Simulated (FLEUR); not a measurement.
Several settings converged on Be (P-3m1, 2 atoms in the cell)

```yaml
crystal:
  lattice:
    - [1.13928, -1.97328, 0.00000]
    - [1.13928, 1.97328, 0.00000]
    - [0.00000, 0.00000, 3.56210]
  atoms:
    - { symbol: Be, position: [0.33333, 0.66667, 0.26404] }
    - { symbol: Be, position: [0.66667, 0.33333, 0.75000] }
```

Base method: PBE, all-electron FLAPW (FLEUR), scalar-relativistic valence.

Base settings: Kmax = 4.3 1/bohr; GmaxXC = 12.9 1/bohr; xcFunctional = pbe; jspins = 1; l_soc = F; mode = hist; fermiSmearingEnergy = 0.00367493 Htr; mesh (inpgen div1-3) = 8 8 4; inpgen gamma flag = true; Gmax = 12.9 1/bohr.

**Shifted k-point meshes**

In this ladder: kpt_gamma = false.

Only quantities that move along the ladder and can be compared are tabulated.

```csv
kpt_div,free energy less the last step's (meV/atom)
4 4 2,-142.47
6 6 4,-17.02
10 10 6,-4.44
14 14 8,-1.36
32 32 18,-0.10
36 36 20,-0.03
40 40 22,0.00
```

Coarsest kpt_div that holds the free energy within 1 meV/atom of the last step, with all finer ones: 32 32 18; the step before is off by 1.4 meV/atom.

**The width of Gaussian smearing**

In this ladder: mode = gauss; kpt_div = 13 13 7; kpt_gamma = false.

Narrow widths need finer meshes than wide ones, so the last steps can hold mesh noise.

Only quantities that move along the ladder and can be compared are tabulated; pressure and forces are left out, as mesh noise rules them at narrow widths.

| fermiSmearingEnergy | total energy (no entropy term) less the last step's (meV/atom) |
|---|---|
| 0.0367493 Htr | 28.28 |
| 0.0183747 Htr | 5.05 |
| 0.0110248 Htr | 1.38 |
| 0.00734986 Htr | 0.48 |
| 0.00367493 Htr | 0.16 |
| 0.00183747 Htr | 0.00 |

Widest fermiSmearingEnergy that holds the total energy (no entropy term) within 2 meV/atom of the last step, with all finer ones: 0.0110248 Htr; the step before is off by 5.0 meV/atom.

On the base run: the starting cell has typed, rounded lattice constants, without a prior relaxation at this level. Its lattice was rescaled by up to half a per cent. One atom was moved a little off its site on purpose. Values depend on the basis (sphere radii, cutoffs, local orbitals), which need not be converged.

Left out of this page: 2 runs of the series outside the window shown, repeating another row's setting, or not comparable.
